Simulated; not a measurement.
**Defect calculation: S vacancy + S vacancy (second shell) in monolayer 1T ZrS2**

Computed with PBE, PAW (plane waves to 420 eV). Cell and caveats: 48-site cell; 3×3×1 Γ-centred k-points; start: the S site; S 3.69 Å away; finite-size errors of tenths of an eV; relaxed from one start, so a lower configuration may exist.

Neighbours after relaxation, in Å: of the emptied site: S 2.46, Zr 2.80, Zr 3.02, S 3.29, Zr 3.34; of the emptied site: S 2.44, Zr 2.80, Zr 3.03, S 3.30, Zr 3.33.

Formation energies E_f are those of the neutral cell. Chemical conditions: S-richest allowed (Δμ(S) = -0.26 eV, bounded by ZrS3 (P2_1/m); only phases computed here count, gases as isolated molecules at 0 K); Zr-rich (Δμ(S) = -2.35 eV; only phases computed here count, gases as isolated molecules at 0 K). Reference phases: S: S8 molecule in a box.

In at least one state atoms left their starting sites on relaxation (a large move, or an atom on the emptied site), so the name describes the start.

The name describes the start; the neighbours show where the atoms ended.

```
charge         moment (μB)  point group  largest move off a lattice site (Å)  E_f, S-richest allowed (eV)  E_f, Zr-rich (eV)
------  ------------------  -----------  -----------------------------------  ---------------------------  -----------------
0       not spin-polarised           Cs                                 1.48                         5.11               0.92
```

Point groups are those of the whole cell at tolerances of 0.03 and 0.1 Å ("near" where only the looser one holds); none is given for unsettled states.

All states together cost about 120 core-minutes (a rough figure).
